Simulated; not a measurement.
**A computed series for Mg2Ge: response to strain**

Consider Mg2Ge in the anti-fluorite structure (space group Fm-3m, No. 225).

```yaml
crystal:
  lattice:
    - [0.00000, 3.21062, 3.21062]
    - [3.21062, 0.00000, 3.21062]
    - [3.21062, 3.21062, 0.00000]
  atoms:
    - { symbol: Mg, position: [0.25000, 0.25000, 0.25000] }
    - { symbol: Mg, position: [0.75000, 0.75000, 0.75000] }
    - { symbol: Ge, position: [0.00000, 0.00000, 0.00000] }
```

Strains are applied to the cell and any free atomic positions relax.

Level of theory: PBE, spin-orbit coupling left out.

| isotropic strain (%) | pressure (GPa) |
|---|---|
| -3 | 5.5 |
| -2.5 | 4.4 |
| -2 | ? |
| -1 | 1.6 |
| 0 | 0.0 |
| 0.5 | -0.7 |
| 2 | -2.6 |
| 2.5 | -3.1 |
| 3 | -3.7 |

### Question
Fit P = P₀ − Bδ + Cδ² with δ = (1 + ε)³ − 1 to the rows shown and predict the withheld row.

### Answer
Least squares on the printed values gives P₀ = 0.0 GPa, B = 51.1 GPa, C = 128 GPa (largest residual 0.1 GPa); this predicts 3.5 GPa, and the run gives 3.4 GPa, in agreement.

Stability against distortions was not tested.
